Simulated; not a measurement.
The parent structure is YNi2B2C (space group I4/mmm, No. 139; a = 3.502 Å, c = 10.330 Å; non-magnetic; a cell from a computed database, its experimental status unchecked). Axes: x, y, z lie along a, b, c of the conventional cell.

All numbers come from an electronic-structure code, PBEsol, PAW, cutoff 420 eV, no spin-orbit coupling.

For the base:

```
Item               Result
---------------  --------
Volume per atom  10.55 Å³
```

Modification: uniaxial stress, 2 GPa compression along x, with the cell and atoms free to relax against it.

Problem. What happens to the energy relative to the base?

Solution. The energy grows by 0.7 meV/atom.

Problem. How does this affect the volume per atom?

Solution. The volume per atom decreases by 0.03 Å³, from 10.55 Å³ to 10.52 Å³.

Without a gap, meshes like the base's 15×15×15 leave anisotropic stresses uncertain by several tenths of a GPa, and small strain energies with them. Load acts through the strain it causes; cell and atoms are relaxed under it. Stability under load was not tested beyond the relaxation. Starting moments died away, wholly or in part, for the base; another magnetic solution may exist. The final runs are not spin-polarised. An odd electron count without spin: YNi2B2C.
